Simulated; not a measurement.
We look at the energy of the reaction as written. Reaction: cell B → cell A. A negative value means that the right-hand side lies lower.

Cell A: a sheet of composition Co, 1 atom, square cell of 2.24 Å (5.0 Å²), symmetry P4/mmm within 0.02 Å, 0.0 Å thick under 16 Å of vacuum, in-plane vectors relaxed; planes from bottom to top: Co; a model cell; spin state with PBE: net moment 1.9 μB a cell, k-point mesh 26×26×1.
```yaml
crystal:
  lattice:
    - [2.24341, 0.00000, 0.00000]
    - [0.00000, 2.24341, 0.00000]
    - [0.00000, 0.00000, 16.00000]
  atoms:
    - { symbol: Co, position: [0.00000, 0.00000, 0.50000] }
```

Cell B: a sheet of composition Co laid out as a (0001) plane of Co (hcp, P6₃/mmc), 1 atom, hexagonal cell of 2.49 Å (5.4 Å²), symmetry P6/mmm within 0.02 Å, 0.0 Å thick under 16 Å of vacuum, in-plane vectors held at the crystal's; planes from bottom to top: Co; all atoms within 0.5 Å of the crystal's sites, in a cell too small to show a reconstruction; a model cell; spin state with PBE: net moment 1.9 μB a cell, k-point mesh 22×22×1.
```
CELL_PARAMETERS angstrom
      2.49334     0.00000     0.00000
     -1.24667     2.15930     0.00000
      0.00000     0.00000    16.00000
ATOMIC_POSITIONS crystal
  Co 0.00000 0.00000 0.50000
```

Plane-wave PAW calculations with the program, its PAW set soft_1, cutoff 420 eV, 500 eV for r2SCAN. The structures are at rest with PBE, within the held lattices; other levels are single points on them. Neutral cells; Fermi-Dirac smearing of at most 0.10 eV in the solids, energies taken to zero width. The lattices are those relaxed with PBE or held as stated, so at other levels the solids can be strained, which adds to the spread. A dispersion term (D3(BJ), or D4 for r2SCAN) was computed beside these levels and is taken off wherever the name lacks it. No zero-point or thermal terms. No search over spin orders was made beyond those shown. The cells' k-point meshes differ in density, so the last digit is unsettled. Cell A has symmetry P4/mmm within 0.02 Å and got no random move, so less symmetric positions, which may lie lower, weren't tried. Cell B has symmetry P6/mmm within 0.02 Å and got no random move, so less symmetric positions, which may lie lower, weren't tried.

**Question.** What is the computed value (PBE)?

**Answer.** 0.14 eV, for cell B → cell A.

**Question.** How does the value move with the functional?

**Answer.** 
| Level | value (eV) | less PBE |
|---|---|---|
| r2SCAN | 0.05 | -0.09 |

Both levels put cell B lower, but r2SCAN by much less than PBE.
